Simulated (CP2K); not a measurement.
# Input and output of a self-consistent single point for ZnSb₂ (P-4n2, 6 atoms in the cell) (CP2K)

Method of the run: CP2K with PBEsol, GPW, DZVP-MOLOPT-SR-GTH basis, GTH-PBE potentials (GTH_POTENTIALS).

The input file:

```
&GLOBAL
  PROJECT calc
  RUN_TYPE ENERGY_FORCE
  PRINT_LEVEL LOW
&END GLOBAL
&FORCE_EVAL
  METHOD Quickstep
  STRESS_TENSOR ANALYTICAL
  &DFT
    BASIS_SET_FILE_NAME BASIS_MOLOPT
    POTENTIAL_FILE_NAME GTH_POTENTIALS
    &QS
      METHOD GPW
      EPS_DEFAULT 1E-10
    &END QS
    &MGRID
      CUTOFF 600
      REL_CUTOFF 50
      NGRIDS 5
    &END MGRID
    &SCF
      SCF_GUESS ATOMIC
      EPS_SCF 1E-7
      MAX_SCF 100
      ADDED_MOS 8
      &DIAGONALIZATION
        ALGORITHM STANDARD
      &END DIAGONALIZATION
      &MIXING
        METHOD BROYDEN_MIXING
        ALPHA 0.3
        NBUFFER 8
      &END MIXING
      &SMEAR ON
        METHOD GAUSSIAN
        SIGMA [eV] 0.05
      &END SMEAR
    &END SCF
    &KPOINTS
      SCHEME MACDONALD 4 4 7 0 0 0.07142857143
    &END KPOINTS
    &XC
      &XC_FUNCTIONAL
        &PBE
          PARAMETRIZATION PBESOL
        &END PBE
      &END XC_FUNCTIONAL
    &END XC
    &PRINT
      &MO
        EIGENVALUES T
        OCCUPATION_NUMBERS T
        NDIGITS 8
        FILENAME mo
        &EACH
          QS_SCF 0
        &END EACH
        ADD_LAST NUMERIC
      &END MO
      &MULLIKEN OFF
      &END MULLIKEN
    &END PRINT
  &END DFT
  &SUBSYS
    &CELL
      A 6.97681000 0.00000000 0.00000000
      B 0.00000000 6.97681000 0.00000000
      C 0.00000000 0.00000000 3.29395400
      PERIODIC XYZ
    &END CELL
    &COORD
      Zn       3.48840500     3.48840500     1.64697700
      Zn       0.00000000     0.00000000     0.00000000
      Sb       5.95045148     2.46204648     0.82348850
      Sb       2.46204648     1.02635852     2.47046550
      Sb       1.02635852     4.51476352     0.82348850
      Sb       4.51476352     5.95045148     2.47046550
    &END COORD
    &KIND Zn
      BASIS_SET DZVP-MOLOPT-SR-GTH
      POTENTIAL GTH-PBE-q12
    &END KIND
    &KIND Sb
      BASIS_SET DZVP-MOLOPT-SR-GTH
      POTENTIAL GTH-PBE-q5
    &END KIND
  &END SUBSYS
  &PRINT
    &FORCES ON
    &END FORCES
    &STRESS_TENSOR ON
    &END STRESS_TENSOR
  &END PRINT
&END FORCE_EVAL
```

The program printed (abridged):

```
 GLOBAL| Method name                                                        CP2K
 GLOBAL| Project name                                                       calc
 GLOBAL| Run type                                                   ENERGY_FORCE

 TOTAL NUMBERS AND MAXIMUM NUMBERS

  Total number of            - Atomic kinds:                                   2
                             - Atoms:                                          6
                             - Shell sets:                                     6
                             - Shells:                                        34
                             - Primitive Cartesian functions:                 32
                             - Cartesian basis functions:                    116
                             - Spherical basis functions:                    102

  Maximum angular momentum of- Orbital basis functions:                        3
                             - Local part of the GTH pseudopotential:          0
                             - Non-local part of the GTH pseudopotential:      4

 SCF PARAMETERS         Density guess:                                    ATOMIC
                        max_scf:                                             100
                        max_diis:                                              4
                        eps_scf:                                        1.00E-07
                        eps_diis:                                       1.00E-01
                        eps_eigval:                                     1.00E-05
                        level_shift [a.u.]:                             0.000000
                        added MOs                                         8    0
                        Mixing method:                            BROYDEN_MIXING
                                                charge density mixing in g-space
                        Smear method:                                   GAUSSIAN
                        Smearing width (sigma) [a.u.]:                  1.84E-03
                        Accuracy threshold:                             1.00E-10
                        No outer SCF

 Extrapolation method: initial_guess

 Number of electrons:                                                         44
 Number of occupied orbitals:                                                 22
 Number of molecular orbitals:                                                30

 Number of orbital functions:                                                102
 Number of independent orbital functions:                                    102

 SCF WAVEFUNCTION OPTIMIZATION

  Step     Update method      Time    Convergence         Total energy    Change
     1 NoMix/Diag. 0.30E+00      -     1.30747847      -143.1289901567 -1.43E+02
     2 Broy./Diag. 0.30E+00      -     0.08871673      -143.7719985335 -6.43E-01
     3 Broy./Diag. 0.30E+00      -     0.03732829      -143.1318227664  6.40E-01
     4 Broy./Diag. 0.30E+00      -     0.02236810      -142.8591048847  2.73E-01
     5 Broy./Diag. 0.30E+00      -     0.00375680      -142.8355709003  2.35E-02
     6 Broy./Diag. 0.30E+00      -     0.00120394      -142.8375178082 -1.95E-03
     7 Broy./Diag. 0.30E+00      -     0.00008600      -142.8321194426  5.40E-03
     8 Broy./Diag. 0.30E+00      -     0.00004748      -142.8311531081  9.66E-04
     9 Broy./Diag. 0.30E+00      -     0.00000676      -142.8316518351 -4.99E-04
    10 Broy./Diag. 0.30E+00      -     0.00000551      -142.8316640780 -1.22E-05
    11 Broy./Diag. 0.30E+00      -     0.00000081      -142.8316230062  4.11E-05
    12 Broy./Diag. 0.30E+00      -     0.00000032      -142.8316248059 -1.80E-06
    13 Broy./Diag. 0.30E+00      -     0.00000003      -142.8316264233 -1.62E-06

  *** SCF run converged in    13 steps ***

  Electronic density on regular grids:        -43.9999999987        0.0000000013
  Core density on regular grids:               43.9999999907       -0.0000000093
  Total charge density on r-space grids:       -0.0000000079
  Total charge density g-space grids:          -0.0000000079

  Overlap energy of the core charge distribution:               0.00000000166309
  Self energy of the core charge distribution:               -207.11326486768084
  Core Hamiltonian energy:                                     60.38198860202896
  Hartree energy:                                              27.03703687088893
  Exchange-correlation energy:                                -23.13712805553839
  Smearing free energy correction:                             -0.00025897470224
  Fermi energy:                                                 0.16713960856515

  Total energy:                                              -142.83162642329057
  Total energy (extrapolated to sigma->0):                   -142.83149693593944

 ENERGY| Total FORCE_EVAL ( QS ) energy [hartree]           -142.831626820526168

 FORCES| Atomic forces [hartree/bohr]
 FORCES|   Atom     x               y               z               |f|
 FORCES|      1  8.39704448E-09  1.77352263E-09 -1.80575035E-09   8.77020370E-09
 FORCES|      2  4.38434270E-09  3.20619112E-09  3.97266952E-10   5.44609433E-09
 FORCES|      3  1.31958778E-03  1.31958744E-03  1.38770248E-08   1.86617870E-03
 FORCES|      4  1.31956635E-03 -1.31956729E-03 -1.58028699E-08   1.86614930E-03
 FORCES|      5 -1.31959587E-03 -1.31958971E-03  1.42435936E-08   1.86618602E-03
 FORCES|      6 -1.31956431E-03  1.31957132E-03 -1.09097690E-08   1.86615070E-03
 FORCES| Sum     6.73285655E-09  6.72847631E-09 -5.03850960E-13
 FORCES| Total atomic force                                       9.51860026E-09

 STRESS| Analytical stress tensor [bar]
 STRESS|                        x                   y                   z
 STRESS|      x       -3.32872971229E+04  -1.54983745937E-02  -3.38964054427E-02
 STRESS|      y       -1.54983745937E-02  -3.32872702815E+04   4.03092691510E-03
 STRESS|      z       -3.38964054427E-02   4.03092691510E-03  -2.01843909488E+04
 STRESS| 1/3 Trace                                            -2.89196527844E+04
```

The run converged in 13 iterations.

The starting cell comes from a database of computed structures (which also holds hypothetical and non-ambient phases and stackings), without a prior relaxation at this level. Its lattice was rescaled by a random factor within 2.5 % of one. Values carry the incompleteness of an atom-centred basis. The potentials were made for another functional than the one used. The run gives no clean gap (levels at the Fermi energy touch, overlap or are partly filled at this smearing), which alone does not show that the compound is a metal.

Cost on one core of a shared machine: roughly 60 s.
